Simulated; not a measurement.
# K2Te: strain along the normal

K2Te (antifluorite, Fm-3m, 44.138 Å³/atom and stress up to 0.01 GPa in the relaxed cell) under an equal strain ε in the (111) plane with the normal axis free, as in a coherent film. PBEsol in a plane-wave DFT program (PAW, default set), 420 eV, 7×7×7 Γ-centred mesh, Fermi-Dirac smearing 0.05 eV; ions are relaxed, or left where forces stay under 0.02 eV/Å, within the symmetry of each cell.

Here s stands for strain and y for normal strain.

| strain (%) | normal strain (%) |
|---|---|
| -2.50 | ? |
| -1.25 | 1.07 |
| -0.83 | 0.69 |
| -0.42 | 0.37 |
| 0.00 | 0.00 |
| 0.42 | -0.30 |
| 0.83 | -0.64 |
| 1.25 | -0.98 |

Fit y of the 7 rows that show it with a straight line. Means: s 0, y 0.030. About the means, the sum of products is -3.9478 and the sum of squares of s is 4.8556; the slope is their ratio. Least squares gives y = 0.030 - 0.8130·s. Residuals (row less fit): 0.024, -0.015, -0.001, -0.030, 0.011, 0.005, 0.006; standard error 0.019 (degrees of freedom: 5). The slope, -0.813 ± 0.009, is the elastic response of the normal axis.

Problem. Predict the withheld y at s = -2.50 from the fit, and compare with the calculation.

Solution. y = 0.030 - 0.8130 × (-2.50) = 2.062%. The calculation gives 2.15%, 0.088% above the prediction (2.8 % of the range of y in the table). The row lies outside the fitted rows, so this is an extrapolation. From the scatter of the fitted rows alone, a prediction at this place has a standard error of 0.030%, so the miss is 2.9 times that.

A polynomial of degree 2 through the 12 other runs of the series gives 2.17 there, so most of the miss is curvature that the fit leaves out. The start is a measured cell from the literature; how it stands against other phases or cation orders wasn't checked. Spin-orbit coupling is left out, which can shift these values for the heavy elements here. Rows are the converged runs of the series near zero and its far end, less any whose ions stayed unrelaxed beside relaxed ones; series whose fitted rows scatter by over a few per cent of the range, as at a crossing or softening among them, aren't shown in this form. Most that stay on the fit to the last digits aren't either.
